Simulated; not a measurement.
## Antifluorite K₂S: elastic constant C44 by level of theory

No measured value is used here.

```json
[
 {"level (code)": "LDA", "value (GPa)": "9.8", "cell (Å³/atom)": "30.98"},
 {"level (code)": "PBE", "value (GPa)": "?", "cell (Å³/atom)": "34.62"},
 {"level (code)": "PBEsol", "value (GPa)": "9.0", "cell (Å³/atom)": "32.91"},
 {"level (code)": "LC-ωPBE", "value (GPa)": "9.5", "cell (Å³/atom)": "33.65"},
 {"level (code)": "Hartree–Fock", "value (GPa)": "8.8", "cell (Å³/atom)": "37.22"}
]
```

Q: Fill in the missing entries.

A: 
- PBE, value (GPa): 8.4

Each level is taken at its own relaxed cell. K meshes differ between the levels. The program's density-functional and Hartree–Fock values are scalar-relativistic unless marked +SOC, with PAW data made under PBE.
